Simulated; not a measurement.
Structure of amorphous Al₃₂O₄₈ (periodic cell):

```xyz
80
Lattice="9.8023 0.2295 -0.2493 0.2295 9.4561 -0.0222 -0.2493 -0.0222 9.2485" Properties=species:S:1:pos:R:3 pbc="T T T"
Al     0.3893     0.4756     4.9854
Al     6.8510     4.5983     7.7708
Al     1.6003     5.3406     8.2968
Al     5.3206     1.6065     8.0664
Al     0.2204     7.5457     6.1543
Al     5.4024     7.7814     7.8212
Al     9.7414     3.5895     0.1959
Al     7.1012     1.2487     3.7929
Al     5.8218     9.4351     5.5740
Al     4.9038     6.5753     4.2866
Al     2.2973     5.2704     3.8659
Al     4.9956     1.7799     1.9539
Al     0.4870     6.4225     1.6033
Al     4.2630     5.3499     0.9580
Al     2.8389     1.5051     0.0803
Al     7.2353     6.3254     0.5671
Al     7.7861     7.8979     3.3975
Al     3.5397     3.6014     7.4671
Al     7.3746     9.5671     0.8475
Al     0.5446     2.9122     6.5877
Al     9.5806     0.7519     7.9263
Al     3.3473     7.9940     5.8505
Al     6.5068     4.3738     2.7800
Al     9.4778     3.4329     3.4353
Al     4.9833     8.2880     1.9833
Al     3.1940     1.8232     4.9675
Al     9.5260     0.9731     1.7366
Al     8.3395     5.2955     4.9779
Al     2.9484     8.2969     0.0288
Al     2.0338     8.0708     3.0639
Al     2.6459     3.1890     2.1979
Al     5.6238     3.5426     5.4864
O      8.7645     7.0117     4.8189
O      0.7857     6.6183     7.4796
O      8.5588     6.9290     1.6369
O      8.8432     0.4137     0.1135
O      6.4689     8.0922     0.4266
O      3.3251     4.9134     2.4145
O      3.7891     0.2322     5.4406
O      1.1492     6.4841     3.2728
O      3.5673     1.8401     7.8747
O      3.9936     2.8978     0.9602
O      0.9077     5.0288     0.5556
O      1.7328     3.8307     7.4178
O      6.3179     6.2538     8.0809
O      3.5395     2.0250     3.2474
O      9.3993     2.5543     7.7565
O      5.6762     0.2657     2.5817
O      3.8025     3.3710     5.6827
O      1.5519     2.4505     0.9008
O      5.5184     4.8499     4.1915
O      7.3000     9.1079     4.6496
O      3.2466     6.1503     5.1114
O      1.4501     0.2167     8.6119
O      1.3995     3.7356     3.4346
O      1.4775     1.7338     5.6087
O      3.6652     0.1498     0.9670
O      5.5354     3.3853     7.5378
O      8.1537     4.6937     3.3137
O      6.0366     1.8208     5.2577
O      1.6086     8.2855     5.1965
O      0.9211     0.1876     3.1861
O      9.5560     9.4760     6.2963
O      6.1919     7.1359     3.0716
O      6.2193     1.5293     0.4123
O      8.8527     1.8674     4.2102
O      1.5939     7.7817     1.2050
O      6.3815     2.6438     2.8069
O      5.2756     7.5772     5.7946
O      7.1758     4.5227     6.0517
O      4.1394     7.1076     0.8633
O      3.5709     7.9160     7.6753
O      9.7167     4.2689     5.1970
O      9.1655     2.7338     1.7358
O      8.3358     9.4959     2.4191
O      6.0217     5.1296     1.2603
O      3.3946     5.0722     8.5546
O      6.0361     9.4753     7.3727
O      3.7772     7.8840     3.3498
O      8.2528     4.6333    -0.1749
```

Computed with PBE, scalar-relativistic without spin-orbit coupling (plane waves to 420 eV, PAW).

Preparation: random packing, a CHGNet melt and quench, and a DFT relaxation. O atoms were pushed apart under 1.9 Å during the dynamics, to hinder bonds among them. The hot cell started wider than the set density and was brought back towards it in steps. It is the lowest in DFT energy of 8 quenches. It is a model cell: composition and starting density were chosen by hand, and all elements were melted together. No dispersion term was used. A short ab initio anneal came between quench and relaxation. Its density started from a set value of 3.16 and ended at 3.16 g/cm³. Cooling (nominally 280 K/ps over its main leg) ran many orders faster than in experiment, which tends to leave more defects and strain. A cell of this size samples the disorder only roughly. The volume was held where the preparation left it and the shape relaxed, at a PBE pressure of 1.9 GPa. Stress components on the final sampling reach 2.0 GPa.

Bonds are counted up to Al-Al 2.66 Å, Al-O 2.36 Å, O-O 1.58 Å. Two cations that share two anions don't count as bonded, nor two that share one unless they lie closer than Al-Al 2.59 Å.

Question: Give the coordination numbers, mean bond lengths and angles.

Answer: 
- Mean coordination of Al by anions = 4.69 (13 with 4, 16 with 5, 3 with 6)
- Mean coordination of O = 3.12 (1 with 2, 40 with 3, 7 with 4)
- Mean Al-O bond = 1.858 Å (spread 0.105 Å, 150 counted)
- Bond angle at Al = mean 106.8°, spread 23.8°
- Bond angle at O = mean 114.5°, spread 18.5°

Question: List the pairs of like atoms that count as bonded by the rules above.

Answer: There are none by these rules.
